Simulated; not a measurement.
Start of a relaxation of rock-salt TiN (1 1 1) on alpha Ga2O3 (0 0 1) (film strained to the substrate, faces as cut), prepared with a machine-learned potential:

```
CELL_PARAMETERS angstrom
      5.05783     0.00000    -0.10067
     -2.52892     4.38021     0.12787
     -1.78800     0.46296    25.06110
ATOMIC_POSITIONS crystal
  Ga 0.05427 0.97798 0.21548
  Ga 0.71987 0.35564 0.12869
  Ga 0.39018 0.66082 0.18967
  Ga 0.74812 0.30069 0.27993
  O  0.73983 0.00127 0.14924
  O  0.36402 0.35638 0.13753
  O  0.70404 0.62994 0.23829
  O  0.41217 0.96636 0.23785
  O  0.09169 0.34122 0.23799
  O  0.06757 0.72739 0.14758
  Ga 0.79118 0.27938 0.40378
  Ga 0.42513 0.62673 0.31090
  Ga 0.11238 0.95069 0.36946
  Ga 0.48137 0.60054 0.47020
  O  0.45612 0.28274 0.33117
  O  0.06890 0.60299 0.33027
  O  0.43141 0.92834 0.42260
  O  0.14435 0.25459 0.42246
  O  0.81934 0.64284 0.42253
  O  0.77477 0.98720 0.32990
  Ga 0.30368 0.71416 0.05877
  Ga 0.15288 0.93117 0.48374
  Ga 0.84051 0.25229 0.54313
  Ga 0.01440 0.04621 0.09028
  O  0.17546 0.59003 0.51353
  O  0.81619 0.91292 0.51350
  O  0.88835 0.35361 0.06065
  O  0.70127 0.79381 0.02810
  O  0.28946 0.11582 0.03172
  O  0.49851 0.27220 0.51350
  N  0.20995 0.89998 0.63096
  N  0.87259 0.23546 0.62116
  N  0.54363 0.56646 0.63181
  N  0.24146 0.21251 0.72423
  N  0.91008 0.54460 0.72417
  N  0.57793 0.88101 0.72420
  N  0.27919 0.52467 0.82421
  N  0.94484 0.85720 0.82432
  N  0.61172 0.19169 0.82420
  N  0.32036 0.83949 0.92635
  N  0.97634 0.17035 0.92592
  N  0.64512 0.49703 0.92514
  Ti 0.21840 0.55706 0.66498
  Ti 0.88896 0.89653 0.66499
  Ti 0.55789 0.22596 0.66511
  Ti 0.25992 0.86912 0.77111
  Ti 0.92671 0.20236 0.77173
  Ti 0.59336 0.53573 0.77104
  Ti 0.29610 0.17951 0.87355
  Ti 0.96420 0.51477 0.87352
  Ti 0.62811 0.84794 0.87346
  Ti 0.33636 0.48970 0.97263
  Ti 0.99312 0.82969 0.96974
  Ti 0.66803 0.16422 0.97613
```

Computed with PBE (plane waves to 420 eV, PAW). No spin–orbit coupling; the runs are not spin-polarised. Its k-point mesh 6×6×1, Fermi–Dirac width 0.05 eV.

Held fixed: cell quantities a, b, gamma; free forces relaxed under 0.04 eV/Å.

Q: What does it relax into, and how much energy is released?

A: The energy falls by 3.769 eV, and the end has space group P1.

```
CELL_PARAMETERS angstrom
      5.05881    -0.00075    -0.01482
     -2.53030     4.38127     0.00644
     -1.34262    -0.00385    26.08551
ATOMIC_POSITIONS crystal
  Ga 0.08879 0.90484 0.23323
  Ga 0.76178 0.28703 0.15451
  Ga 0.42480 0.59399 0.20770
  Ga 0.78424 0.24461 0.29611
  O  0.77618 0.92902 0.17117
  O  0.39556 0.28013 0.15808
  O  0.73004 0.56973 0.25806
  O  0.44952 0.90243 0.25781
  O  0.13247 0.27621 0.25677
  O  0.10026 0.65122 0.17633
  Ga 0.81327 0.24251 0.40911
  Ga 0.46042 0.57653 0.32106
  Ga 0.14164 0.91035 0.38254
  Ga 0.49932 0.57599 0.47718
  O  0.49287 0.23944 0.34635
  O  0.10210 0.55441 0.34428
  O  0.45611 0.89903 0.43300
  O  0.16378 0.22217 0.43293
  O  0.84440 0.60857 0.43296
  O  0.80575 0.94259 0.34525
  Ga 0.99170 0.60779 0.04532
  Ga 0.16976 0.90892 0.49049
  Ga 0.85210 0.24277 0.54519
  Ga 0.04689 0.99116 0.11232
  O  0.19458 0.57854 0.52021
  O  0.83131 0.89358 0.52003
  O  0.88946 0.26888 0.08825
  O  0.64185 0.90921 0.99203
  O  0.31549 0.24964 0.99278
  O  0.50977 0.25639 0.51987
  N  0.20829 0.91094 0.62650
  N  0.87366 0.24423 0.62181
  N  0.54195 0.57768 0.62674
  N  0.23222 0.24456 0.71474
  N  0.90012 0.57699 0.71500
  N  0.56765 0.91233 0.71476
  N  0.25890 0.57782 0.80861
  N  0.92650 0.91108 0.80866
  N  0.59384 0.24546 0.80864
  N  0.28622 0.91116 0.90512
  N  0.95349 0.24591 0.90521
  N  0.62112 0.57819 0.90508
  Ti 0.22084 0.58060 0.65906
  Ti 0.88422 0.90828 0.65915
  Ti 0.54764 0.24414 0.65911
  Ti 0.24671 0.91139 0.76155
  Ti 0.91290 0.24454 0.76048
  Ti 0.57942 0.57784 0.76163
  Ti 0.27251 0.24493 0.85727
  Ti 0.94025 0.57714 0.85620
  Ti 0.60780 0.91274 0.85729
  Ti 0.30906 0.57732 0.95123
  Ti 0.96721 0.92227 0.95116
  Ti 0.62307 0.23382 0.95122
```
